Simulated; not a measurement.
The parent structure is Y in the hcp (Mg type) structure (space group P6_3/mmc, No. 194; a = 3.6556 Å, c = 5.6787 Å). Axes: x lies along a and z along c of the hexagonal cell.

All numbers come from PBE, scalar-relativistic without spin-orbit coupling.

Base values:

The shortest interatomic distance comes out as 3.538 Å and the band gap is zero.

The change: a free-standing slab of 2 layers (2 atoms, 1 a layer) is cut normal to the z axis, with 15 Å of vacuum and the in-plane cell held at bulk.

How does this affect the excess energy per area of both faces?

The excess energy per area of both faces (slab less bulk energy over the cell's area: twice a surface energy) comes out as 1.87 J/m².

Predict the new shortest interatomic distance.

The shortest interatomic distance falls by 0.157 Å to 3.381 Å.

What does the calculation give for the band gap after the change?

The band gap stays zero.

Slab and bulk use different k-meshes, which limits the precision of the excess energy. Whether these cells are dynamically stable was not tested. All final runs are without spin polarisation.
